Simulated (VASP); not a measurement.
## NaI: band gap against strain

NaI (rock salt, Fm-3m, 32.707 Å³/atom and stress up to 0.07 GPa in the relaxed cell, cube axes along x, y and z) under an equal strain ε along x and y, with z held. PBEsol in VASP (plane waves, PAW), 480 eV, 8×8×8 Γ-centred mesh, Gaussian smearing 0.05 eV; ions are relaxed, or left where forces stay under 0.02 eV/Å, within the symmetry of each cell. Gaps are the smallest on the run's k-mesh, which can miss an edge that lies off it, without spin-orbit coupling; in all rows the valence edge lies at Γ and the conduction edge at Γ.

Here s stands for strain and Eg for gap.

| strain (%) | gap (eV) |
|---|---|
| -3.00 | ? |
| -1.50 | 3.672 |
| -1.00 | 3.646 |
| -0.50 | 3.622 |
| 0.00 | 3.599 |

Problem. Fit Eg against s with a straight line, and predict the withheld value at s = -3.00.

Solution. Means: s -0.75000, Eg 3.6347. About the means, the sum of products is -0.060750 and the sum of squares of s is 1.2500; the slope is their ratio. Least squares gives Eg = 3.5983 - 0.04860·s. Residuals (row less fit): 0.0008, -0.0009, -0.0006, 0.0007; standard error 0.0011 (degrees of freedom: 2). Over these rows the gap moves by -4.86 ± 0.10 eV per unit strain. At the withheld row, Eg = 3.5983 - 0.04860 × (-3.0) = 3.7441 eV. The calculation gives 3.754 eV, 0.0099 eV above the prediction (6.4 % of the range of Eg in the table). The row lies outside the fitted rows, so this is an extrapolation. From the scatter of the fitted rows alone, a prediction at this place has a standard error of 0.0025 eV, so the miss is 4.0 times that.

A polynomial of degree 2 through the 6 other runs of the series gives 3.754 there, so most of the miss is curvature that the fit leaves out. Spin-orbit coupling is left out, which can shift this property for NaI. Rows are the converged runs of the series near zero and its far end, less any whose ions stayed unrelaxed beside relaxed ones; series whose fitted rows scatter by over a few per cent of the range, as at a crossing or softening among them, aren't shown in this form. Most that stay on the fit to the last digits aren't either.
